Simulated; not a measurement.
BP (Imm2), PBE with spin-orbit coupling, rigid bands: Condition of this run: uniaxial stress along [110] of 12 GPa (compression positive) (the target of the relaxation). band gap 0.86 eV, N_c = 2.79e19 cm⁻³ and N_v = 8.54e18 cm⁻³ at 300 K, conductivity masses along z (a = (-0.03, 2.23, 2.27) Å; b = (2.23, -0.03, 2.27) Å; c = (2.19, 2.19, 0.00) Å) of 0.244 mₑ (electrons) and 0.290 mₑ (holes). Take k_BT = 0.02585 eV.

**Question.** What thermal injection velocity √(2k_BT/πm) limits a ballistic channel along the direction named?

**Answer.** 1.09e7 cm/s for electrons and 9.99e6 cm/s for holes, a ratio of √(m_h/m_e) = 1.09, for dilute carriers.

**Question.** What built-in voltage has an abrupt junction with N_A = 1e17 and N_D = 1e17 cm⁻³, all dopants ionised?

**Answer.** V_bi = E_g/e − (k_BT/e) ln(N_c N_v/(N_A N_D)) = 0.86 − 0.02585 × 10.08 = 0.60 V. It follows the computed gap one for one.

**Question.** Find the intrinsic carrier density and the intrinsic Fermi level.

**Answer.** n_i = √(N_c N_v) exp(−E_g/2k_BT) = 1.54e19 × exp(−16.63) = 9.2e11 cm⁻³. The level lies (k_BT/2) ln(N_v/N_c) = -15 meV from mid-gap (positive towards the conduction band). Each 0.1 eV added to the gap lowers n_i by a factor of 6.9.

Rigid, parabolic bands with the computed gap; masses take one relaxation time for all states. Geometry: cell and atoms relaxed with PBEsol.
